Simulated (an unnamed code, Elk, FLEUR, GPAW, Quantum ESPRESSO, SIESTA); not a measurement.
# Code comparison for Sb (R-3m, 2 atoms in the cell)

Self-consistent single point.

```xyz
2
Lattice="2.1599 1.2470 3.7996 -2.1599 1.2470 3.7996 0.0000 -2.4940 3.7996" Properties=species:S:1:pos:R:3 pbc="T T T"
Sb     0.0000     0.0000     3.0579
Sb     0.0000     0.0000     8.3410
```

Shared settings, as the unnamed code writes them: kpoints.mp_grid.grid = 3 3 3; scf.occupations.method = fermi_dirac; scf.occupations.width = 0.1 eV. Potentials and cutoffs stand in the table.

```tsv
code	model	pressure (GPa)	largest force (eV/Å)	gap on the mesh (eV)	cutoff
FLEUR	PBE, all-electron FLAPW (FLEUR), scalar-relativistic valence	–	–	1.302	Kmax 3.9 1/bohr
SIESTA	GGA PBE, numerical atomic orbitals TZP, PseudoDojo PBE standard norm-conserving potentials (rewritten from UPF to PSML)	3.53	0.318	1.372	grid 300 Ry
Quantum ESPRESSO	PBE, PSlibrary PAW (PBE) pseudopotentials	2.78	0.016	1.315	30 Ry
GPAW	PBE, GPAW PAW datasets PBE (gpaw-data 1.0.1)	2.63	0.018	–	600 eV
unnamed code	PBE, default PAW files	2.90	0.009	1.303	420 eV
Elk	PBE, all-electron FP-LAPW, Elk's shipped species files, default APW+lo basis	–	–	1.303	rgkmax 7
```

A dash marks a value that a program does not give, or that is left out as unsure.

No gap is tabulated for GPAW: it is not read from that output, or partly filled or unconverged empty levels leave it unsure.

Gaps are read on the mesh. Antimony is a semimetal, with no real band gap: the gaps in the table arise only because the coarse mesh misses the small electron and hole pockets at the Fermi level. They compare the programs' levels at the same k-points and say nothing of whether the material conducts.

On the unnamed code's run: spin-orbit coupling is off.

The spread over the programs that give each value: pressure within 0.90 GPa; largest force within 0.309 eV/Å; gap on the mesh within 0.070 eV.

SIESTA uses small atom-centred bases, whose incompleteness enters pressures, forces and empty levels differently from a plane-wave cutoff. FLEUR and Elk treat all electrons, but the usual bases taken here (sphere radii, linearisation, local orbitals, empty states) were not tested for convergence, so the values are no reference for the others. The unnamed code's pressure is given at a fixed set of plane waves, as the other plane-wave codes print theirs; with its correction for the finite basis it is 2.93 GPa. In the force vectors, SIESTA (by 0.309) lies more than 0.08 eV/Å from the median of the plane-wave programs.

On the base mesh (6 6 6) the same programs gave: the unnamed code pressure 2.33 GPa; Quantum ESPRESSO pressure 2.19 GPa; GPAW pressure 2.06 GPa; SIESTA pressure 3.00 GPa.

The values differ from the base mesh's, so the mesh still matters here: the table compares the programs at equal settings.

The starting cell comes from a database of computed structures (which also holds hypothetical and non-ambient phases and stackings), without a prior relaxation at this level. Its lattice was rescaled by a random factor within 2.5 % of one.

Left out of this page: CP2K (on another mesh).

Keys are those of the unnamed code.
